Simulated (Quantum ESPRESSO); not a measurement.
## A series of runs on CsBr (Pm-3m, 2 atoms in the cell)

```yaml
crystal:
  lattice:
    - [4.32562, 0.00000, 0.00000]
    - [0.00000, 4.32562, 0.00000]
    - [0.00000, 0.00000, 4.32562]
  atoms:
    - { symbol: Cs, position: [0.00000, 0.00000, 0.00000] }
    - { symbol: Br, position: [0.50000, 0.50000, 0.50000] }
```

Base run A: revPBE, PseudoDojo standard norm-conserving (PBE) pseudopotentials run with Quantum ESPRESSO 7.5, self-consistent single point.

Its settings: ecutwfc = 50 Ry; occupations = smearing; smearing = gaussian; degauss = 0.000734986 Ry; input_dft = revpbe; potentials = {Cs: Cs.upf, Br: Br.upf}; K_POINTS = automatic 6 6 6 0 0 0; conv_thr = 1e-08 Ry; mixing_beta = 0.4.

The starting cell comes from a database of computed structures (which also holds hypothetical and non-ambient phases and stackings), without a prior relaxation at this level.

Total energies depend on the potentials, the functional and any Hubbard or dispersion term, so they are compared only between runs that share all of them.

Runs:
- B: input_dft: revpbe → default; potentials: PseudoDojo standard norm-conserving (LDA) [LDA (PW92)]
- C: input_dft: revpbe → rpbe [RPBE]
- D: input_dft: revpbe → blyp [BLYP]
- E: input_dft: revpbe → wc [Wu-Cohen GGA]
- F: input_dft: revpbe → pw91 [PW91]
- G: input_dft: revpbe → vdw-df2 [vdW-DF2]
- H: input_dft: revpbe → vdw-df-cx [vdW-DF-cx]
- I: input_dft: revpbe → rvv10 [rVV10]

| run | pressure (GPa) | gap on the mesh (eV) |
|---|---|---|
| A | 1.73 | 4.652 |
| B | -1.99 | 4.028 |
| C | 2.08 | 4.714 |
| D | 1.85 | 4.482 |
| E | -0.78 | 4.258 |
| F | 0.46 | 4.413 |
| G | 0.94 | 4.264 |
| H | -0.69 | 4.451 |
| I | -0.70 | 4.084 |

Run H against A: The pressure goes from 1.73 to -0.69 GPa and the gap on the mesh goes from 4.652 to 4.451 eV.

Run E against A: The pressure goes from 1.73 to -0.78 GPa and the gap on the mesh goes from 4.652 to 4.258 eV.

Run G against A: The pressure goes from 1.73 to 0.94 GPa and the gap on the mesh goes from 4.652 to 4.264 eV.
